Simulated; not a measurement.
NiAs-type CoSb was calculated with PBEsol+SOC (plane waves, PAW).

Run with plane-wave cutoff 520 eV, 18×18×12 k mesh (along the axes of the cell as run), Fermi–Dirac smearing 0.05 eV, PAW data made under PBE.

Equation-of-state points:

| V (Å³/atom) | E − E_lowest (meV/atom) | P (GPa) |
|---|---|---|
| 15.570 | 13.27 | 6.83 |
| 15.894 | 3.18 | 3.21 |
| 16.219 | 0.00 | -0.01 |
| 16.543 | 2.96 | -2.87 |
| 16.867 | 11.40 | -5.41 |

**Question.** Fit the third-order Birch–Murnaghan equation and give B0 and B′.

**Answer.** V0 = 16.218 Å³/atom, B0 = 152 GPa, B′ = 4.8 (fit to the energies at full precision).

Shape and atoms are relaxed at each volume.

Note: the bulk modulus comes from volumes at which shape and atoms were relaxed.

Computed values are for the static lattice.
